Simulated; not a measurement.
Consider SiC (space group Pnma, No. 62; a = 5.875 Å, b = 3.141 Å, c = 5.197 Å).

(Cell as relaxed with PBE.)

Levels (PAW): PBE (420 eV, spin-orbit coupling left out); PBEsol (420 eV, spin-orbit coupling left out).

Each level relaxes its own structure.

| base | PBE | PBEsol |
|---|---|---|
| volume per atom | 11.99 Å³ | 11.79 Å³ |
| band gap | 2.54 eV | 2.49 eV |

Perturbation: cell and atoms relaxed at P = 1.5 GPa.

| quantity | PBE | PBEsol |
|---|---|---|
| valence-band top at Γ (three highest levels, from the VBM) | 0.00, -0.16, -0.48 eV | 0.00, -0.19, -0.46 eV |
| band gap | 2.58 eV | 2.54 eV |
| hole mass (principal values) | 0.65, 1.5, 2.1 mₑ | 0.58, 1.5, 2.2 mₑ |
| smallest direct gap | 3.08 eV | 3.06 eV |
| volume per atom | 11.87 Å³ | 11.67 Å³ |

PBE's band gap lies 0.04 eV above PBEsol's; PBE's smallest direct gap lies 0.03 eV above PBEsol's; PBE's volume per atom lies 0.21 Å³ above PBEsol's (1.8 %). Neither level is exact; PBEsol is the comparison here, not a measurement.

Effective masses come from finite differences of ±0.01 Å⁻¹. One number stands for values within 4 % of each other. Relaxations can't break the symmetry they start with, and stability was not tested. The base is a generated model structure; SiC need not exist in this form. This is not the ambient-pressure structure of SiC.
